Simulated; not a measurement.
Consider TaC in the rock salt structure (space group Fm-3m, No. 225; a = 4.440 Å; relaxed with 0.1 eV smearing).

Perturbation: an isotropic linear strain of +1.44 %; the atoms relax in the strained cell.

Levels (PAW, earlier PAW set): PBEsol (420 eV, without spin-orbit coupling); r2SCAN (500 eV, no spin-orbit coupling).

The geometry is relaxed with PBEsol.

```
Property             Value
---------------  ---------
PBEsol pressure  -13.5 GPa
```

Q: What does r2SCAN give at this geometry for the pressure?

A: The pressure goes up by 4.7 GPa to -8.8 GPa.

Single points use the geometry relaxed with PBEsol. Their cutoffs differ, which shifts pressures a little. Whether these cells are dynamically stable was not tested. The final runs are not spin-polarised. An odd electron count without spin: TaC.
